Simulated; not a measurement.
```yaml
crystal:
  lattice:
    - [5.36399, -0.00007, -0.06867]
    - [-7.15210, 10.11525, 0.06950]
    - [-0.92009, 0.78756, 25.17084]
  atoms:
    - { symbol: C, position: [0.21501, 0.49268, 0.03542] }
    - { symbol: C, position: [0.17619, 0.73344, 0.03506] }
    - { symbol: C, position: [0.18585, 0.98208, 0.04738] }
    - { symbol: C, position: [0.20130, 0.23827, 0.03072] }
    - { symbol: C, position: [0.72609, 0.48559, 0.10235] }
    - { symbol: C, position: [0.70507, 0.73323, 0.10357] }
    - { symbol: C, position: [0.70930, 0.98386, 0.10317] }
    - { symbol: C, position: [0.72336, 0.23524, 0.10162] }
    - { symbol: C, position: [0.22464, 0.22945, 0.16073] }
    - { symbol: C, position: [0.22270, 0.47840, 0.16219] }
    - { symbol: C, position: [0.21631, 0.72950, 0.16204] }
    - { symbol: C, position: [0.21824, 0.97949, 0.16490] }
    - { symbol: C, position: [0.73147, 0.22473, 0.22475] }
    - { symbol: C, position: [0.73032, 0.47446, 0.22444] }
    - { symbol: C, position: [0.72558, 0.72438, 0.22513] }
    - { symbol: C, position: [0.72770, 0.97482, 0.22489] }
    - { symbol: C, position: [0.23636, 0.97016, 0.28668] }
    - { symbol: C, position: [0.23891, 0.22026, 0.28547] }
    - { symbol: C, position: [0.23774, 0.46996, 0.28593] }
    - { symbol: C, position: [0.23478, 0.72007, 0.28565] }
    - { symbol: C, position: [0.74453, 0.96575, 0.34714] }
    - { symbol: C, position: [0.74742, 0.21569, 0.34834] }
    - { symbol: C, position: [0.74608, 0.46545, 0.34780] }
    - { symbol: C, position: [0.74325, 0.71554, 0.34808] }
    - { symbol: C, position: [0.25044, 0.71102, 0.40858] }
    - { symbol: C, position: [0.25263, 0.96143, 0.40894] }
    - { symbol: C, position: [0.25635, 0.21130, 0.40907] }
    - { symbol: C, position: [0.25532, 0.46102, 0.40928] }
    - { symbol: C, position: [0.75831, 0.70702, 0.47169] }
    - { symbol: C, position: [0.75930, 0.95737, 0.46895] }
    - { symbol: C, position: [0.76689, 0.20673, 0.47307] }
    - { symbol: C, position: [0.76429, 0.45582, 0.47154] }
    - { symbol: C, position: [0.28415, 0.45446, 0.53127] }
    - { symbol: C, position: [0.26304, 0.70231, 0.53006] }
    - { symbol: C, position: [0.26723, 0.95287, 0.53073] }
    - { symbol: C, position: [0.28121, 0.20369, 0.53226] }
    - { symbol: C, position: [0.79083, 0.45180, 0.59806] }
    - { symbol: C, position: [0.75231, 0.69245, 0.59873] }
    - { symbol: C, position: [0.75851, 0.94270, 0.58658] }
    - { symbol: C, position: [0.77949, 0.19696, 0.60304] }
    - { symbol: Si, position: [0.97001, 0.17179, 0.09723] }
    - { symbol: Si, position: [0.97522, 0.42249, 0.09870] }
    - { symbol: Si, position: [0.95863, 0.67325, 0.09953] }
    - { symbol: Si, position: [0.94897, 0.91815, 0.10511] }
    - { symbol: Si, position: [0.49177, 0.43251, 0.04012] }
    - { symbol: Si, position: [0.45357, 0.68063, 0.04154] }
    - { symbol: Si, position: [0.44392, 0.92848, 0.04314] }
    - { symbol: Si, position: [0.45172, 0.16477, 0.04327] }
    - { symbol: Si, position: [0.97681, 0.91217, 0.22567] }
    - { symbol: Si, position: [0.98102, 0.16225, 0.22346] }
    - { symbol: Si, position: [0.98033, 0.41180, 0.22409] }
    - { symbol: Si, position: [0.97570, 0.66207, 0.22407] }
    - { symbol: Si, position: [0.47518, 0.16699, 0.16317] }
    - { symbol: Si, position: [0.47375, 0.41640, 0.16289] }
    - { symbol: Si, position: [0.46425, 0.66530, 0.16395] }
    - { symbol: Si, position: [0.46642, 0.91709, 0.16405] }
    - { symbol: Si, position: [0.99310, 0.65296, 0.34725] }
    - { symbol: Si, position: [0.99402, 0.90327, 0.34774] }
    - { symbol: Si, position: [0.99716, 0.15316, 0.34736] }
    - { symbol: Si, position: [0.99674, 0.40312, 0.34768] }
    - { symbol: Si, position: [0.48566, 0.90775, 0.28608] }
    - { symbol: Si, position: [0.48894, 0.15760, 0.28644] }
    - { symbol: Si, position: [0.48839, 0.40759, 0.28605] }
    - { symbol: Si, position: [0.48489, 0.65739, 0.28648] }
    - { symbol: Si, position: [0.01527, 0.39400, 0.47080] }
    - { symbol: Si, position: [0.00557, 0.64301, 0.46974] }
    - { symbol: Si, position: [0.00787, 0.89491, 0.46979] }
    - { symbol: Si, position: [0.01672, 0.14456, 0.47067] }
    - { symbol: Si, position: [0.50088, 0.64859, 0.40966] }
    - { symbol: Si, position: [0.50151, 0.89888, 0.40816] }
    - { symbol: Si, position: [0.50630, 0.14865, 0.41035] }
    - { symbol: Si, position: [0.50537, 0.39829, 0.40965] }
    - { symbol: Si, position: [0.02485, 0.12499, 0.59062] }
    - { symbol: Si, position: [0.06571, 0.39231, 0.59331] }
    - { symbol: Si, position: [0.02738, 0.64020, 0.59191] }
    - { symbol: Si, position: [0.01791, 0.88839, 0.59075] }
    - { symbol: Si, position: [0.53358, 0.39054, 0.53501] }
    - { symbol: Si, position: [0.51749, 0.64164, 0.53415] }
    - { symbol: Si, position: [0.50650, 0.88739, 0.52879] }
    - { symbol: Si, position: [0.52967, 0.13996, 0.53662] }
    - { symbol: Ta, position: [0.10630, 0.21211, 0.68116] }
    - { symbol: Ta, position: [0.32915, 0.63683, 0.67472] }
    - { symbol: Ta, position: [0.40063, 0.06441, 0.67320] }
    - { symbol: Ta, position: [0.56445, 0.48421, 0.66977] }
    - { symbol: Ta, position: [0.70431, 0.92153, 0.67013] }
    - { symbol: Ta, position: [0.81596, 0.34490, 0.67882] }
    - { symbol: Ta, position: [0.02485, 0.76860, 0.67648] }
    - { symbol: Ta, position: [0.08071, 0.98469, 0.76951] }
    - { symbol: Ta, position: [0.22075, 0.41536, 0.76940] }
    - { symbol: Ta, position: [0.37379, 0.83980, 0.77085] }
    - { symbol: Ta, position: [0.49311, 0.27021, 0.77166] }
    - { symbol: Ta, position: [0.65946, 0.69850, 0.76977] }
    - { symbol: Ta, position: [0.76985, 0.12417, 0.77073] }
    - { symbol: Ta, position: [0.94032, 0.55562, 0.76926] }
    - { symbol: Ta, position: [0.03539, 0.76397, 0.86367] }
    - { symbol: Ta, position: [0.14120, 0.19014, 0.86343] }
    - { symbol: Ta, position: [0.31237, 0.61999, 0.86399] }
    - { symbol: Ta, position: [0.44508, 0.04893, 0.86507] }
    - { symbol: Ta, position: [0.59309, 0.47993, 0.86351] }
    - { symbol: Ta, position: [0.74551, 0.90587, 0.86281] }
    - { symbol: Ta, position: [0.86518, 0.33556, 0.86197] }
    - { symbol: Ta, position: [0.96715, 0.53606, 0.96357] }
    - { symbol: Ta, position: [0.10045, 0.97146, 0.96404] }
    - { symbol: Ta, position: [0.21470, 0.39778, 0.95462] }
    - { symbol: Ta, position: [0.42456, 0.82179, 0.95709] }
    - { symbol: Ta, position: [0.50369, 0.26432, 0.95281] }
    - { symbol: Ta, position: [0.72726, 0.68785, 0.95804] }
    - { symbol: Ta, position: [0.80017, 0.11691, 0.96125] }
```

The first 80 atoms are the substrate (SiC-3C), the rest the film (Ta).

Method: PBE (plane waves to 420 eV, PAW). Scalar-relativistic, without spin–orbit coupling; the runs are not spin-polarised; PBE gaps are too small against experiment. Its k-point mesh 6×3×1, Fermi–Dirac width 0.05 eV.

Q: Describe the bonding at the interfaces and give the barriers.

A: A periodic stack without vacuum, bcc Ta (1 1 0) on 3C silicon carbide (1 1 0) (film strained to the substrate, started from cuts of the bulks and a machine-learned relaxation): substrate slab C40Si40, film Ta28, surface cells [[1, -1], [0, 4]] and [[3, 1], [-1, 2]], film strained by -4.8 and +4.6 %, outermost planes CSi/CSi and Ta/Ta as cut, which need not be the usual terminations and can put a slab off its formula.
| Item | Result |
|---|---|
| interface area | 54.3 Å² |
| period | 25.16 Å |
| gaps between the outermost planes at the two interfaces | 1.68 and 1.68 Å |
| Si–Ta contacts across the interfaces within 1.22 times the sum of covalent radii | 26, mean 2.83 Å |
| C–Ta contacts across the interfaces within 1.22 times the sum of covalent radii | 18, mean 2.49 Å |
| hole barrier (PBE) | 1.14 eV |
| electron barrier (PBE) | 0.23 eV |
